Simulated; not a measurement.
What Li interstitial (started 2.17 Å from the nearest host atom), symmetric start does to hypothetical CdI2 type CeO2

The reference is a 12-atom supercell of CeO₂ in the CdI2 type structure (space group P-3m1, No. 164; a = 3.568 Å, c = 4.332 Å; a hypothetical phase, not in the database extracts checked) at its relaxed geometry.

One thing is altered: one Li atom is added in an open site, starting 2.17 Å from the nearest host atom, atoms relaxed at fixed cell.

Calculations: PBEsol-D3(BJ)/PAW, no spin-orbit coupling, earlier PAW set. Settings: 7×7×7 k-points, 0.01 eV Fermi–Dirac smearing.

```json
{
  "pressure": "2.6 GPa (base 0.0 GPa)",
  "largest_displacement_of_a_host_atom_from_its_site_in_the_perfect_cell": "0.12 Å",
  "final_site_of_the_added_atom": "6 O at 2.30 Å (octahedral), with 2 Ce closer still, at 2.17 Å"
}
```

Final structure:

```yaml
crystal:
  lattice:
    - [7.13631, 0.00000, 0.00000]
    - [-3.56815, 6.18022, 0.00000]
    - [3.56815, 6.18022, 4.33165]
  atoms:
    - { symbol: Ce, position: [0.00000, 0.00000, 0.00000] }
    - { symbol: Ce, position: [0.00000, 0.50000, 0.00000] }
    - { symbol: Ce, position: [0.50000, 0.00000, 0.00000] }
    - { symbol: Ce, position: [0.50000, 0.50000, 0.00000] }
    - { symbol: O, position: [0.11367, 0.95401, 0.22667] }
    - { symbol: O, position: [0.11367, 0.43299, 0.22667] }
    - { symbol: O, position: [0.63726, 0.97059, 0.19607] }
    - { symbol: O, position: [0.59265, 0.43299, 0.22667] }
    - { symbol: O, position: [0.40735, 0.56701, 0.77333] }
    - { symbol: O, position: [0.36274, 0.02941, 0.80393] }
    - { symbol: O, position: [0.88633, 0.56701, 0.77333] }
    - { symbol: O, position: [0.88633, 0.04599, 0.77333] }
    - { symbol: Li, position: [0.00000, 0.00000, 0.50000] }
```

The magnetic state is the one reached from the starting moments; the real material's order can differ, and small cells can't hold many antiferromagnetic ones. The 4f electrons are in the valence with no U and their state was not checked, so volumes and moments can be off. The cell is small, so the values are those of an ordered compound at a high defect concentration; dilute-limit values will differ. A case with no gap was solved on a k-mesh chosen for an insulator, which is coarse for it. The defect started on the symmetric site and kept its symmetry, so it may sit on a saddle. Seeded moments were not kept for the base. No Hubbard U is applied, and correlation can decide whether such a compound is a metal. Spin-polarised in the final run: Li interstitial (started 2.17 Å from the nearest host atom); the other runs are not. The defect cell is spin-polarised and ends with 1.0 μB.
